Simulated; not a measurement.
Consider Mg in the hcp (Mg type) structure (space group P6_3/mmc, No. 194).

```
CELL_PARAMETERS angstrom
      3.16673     0.00000     0.00000
     -1.58337     2.74247     0.00000
      0.00000     0.00000     5.18900
ATOMIC_POSITIONS crystal
  Mg 0.33333 0.66667 0.75000
  Mg 0.66667 0.33333 0.25000
```

All numbers come from PBEsol, scalar-relativistic without spin-orbit coupling.

Base values:

The c/a ratio is 1.639 on a 17 × 17 × 9 k-mesh, but it is not converged with the mesh, so small changes in it under load can't be trusted. The volume per atom is 22.53 Å³ and the band gap comes out as zero.

It is then changed as follows: a hydrostatic pressure of 9 GPa.

Question: Predict the new volume per atom.

Answer: The volume per atom falls by 3.56 Å³, from 22.53 Å³ to 18.97 Å³.

Question: Predict the new band gap.

Answer: The band gap is still zero.

Load acts through the strain it causes; cell and atoms are relaxed under it. Whether these cells are dynamically stable was not tested. No other phases were tried under pressure.
